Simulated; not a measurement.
Start of a relaxation of (MgO)5/(TiN)1 rock salt (001) superlattice on MgO:

```
CELL_PARAMETERS angstrom
      3.00776     0.00000     0.00000
      0.00000     3.00776     0.00000
      0.00000     0.00000    12.76083
ATOMIC_POSITIONS crystal
  Mg 0.00000 0.00000 0.00000
  O  0.50000 0.50000 0.00000
  Mg 0.50000 0.50000 0.16667
  O  0.00000 0.00000 0.16667
  Mg 0.00000 0.00000 0.33333
  O  0.50000 0.50000 0.33333
  Mg 0.50000 0.50000 0.50000
  O  0.00000 0.00000 0.50000
  Mg 0.00000 0.00000 0.66667
  O  0.50000 0.50000 0.66667
  Ti 0.50000 0.50000 0.83333
  N  0.00000 0.00000 0.83333
```

These are PBE (plane waves to 420 eV, PAW) values and carry that method's errors. Scalar-relativistic, without spin–orbit coupling; the runs are not spin-polarised. Its k-point mesh 12×12×3, Fermi–Dirac width 0.05 eV.

Held fixed: cell quantities a, b, angles; free forces relaxed under 0.02 eV/Å.

What does it relax into, and how much energy is released?

The energy falls by 0.051 eV, and the end has space group P4/mmm, which the start had and the run cannot lower.

```
CELL_PARAMETERS angstrom
      3.00776     0.00000     0.00000
      0.00000     3.00776     0.00000
      0.00000     0.00000    12.90021
ATOMIC_POSITIONS crystal
  Mg 0.00000 0.00000 0.00250
  O  0.50000 0.50000 0.00433
  Mg 0.50000 0.50000 0.16861
  O  0.00000 0.00000 0.16836
  Mg 0.00000 0.00000 0.33333
  O  0.50000 0.50000 0.33333
  Mg 0.50000 0.50000 0.49806
  O  0.00000 0.00000 0.49830
  Mg 0.00000 0.00000 0.66417
  O  0.50000 0.50000 0.66234
  Ti 0.50000 0.50000 0.83333
  N  0.00000 0.00000 0.83333
```
